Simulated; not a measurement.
Take Cu₃N (space group Pm-3m, No. 221; a = 3.787 Å) as the base.

Calculations: unnamed code, r2SCAN, PAW, cutoff 500 eV, no spin-orbit coupling.

One change was made to it. Results:

The volume per atom shrinks by 1.65 Å³ (13.58 Å³ → 11.93 Å³); the band gap becomes zero (base: 0.23 eV).

Problem. Which change produced these results?
A. pressure −2 GPa
B. pressure 0.9 GPa
C. pressure 9 GPa
D. pressure 22.5 GPa

Solution. D, pressure 22.5 GPa. For comparison, the volume per atom in the other runs: pressure 0.9 GPa gives 13.49 Å³; pressure 9 GPa gives 12.78 Å³; pressure −2 GPa gives 13.80 Å³.

A case with no gap was solved on a k-mesh chosen for an insulator, which is coarse for it. Load acts through the strain it causes; cell and atoms are relaxed under it. Whether these cells are dynamically stable was not tested. No other phases were tried under pressure. All final runs are without spin polarisation. Gaps under 0.05 eV, about the width of the smearing, are given as zero. The zero or small gap of Cu3N can change with the level of theory.
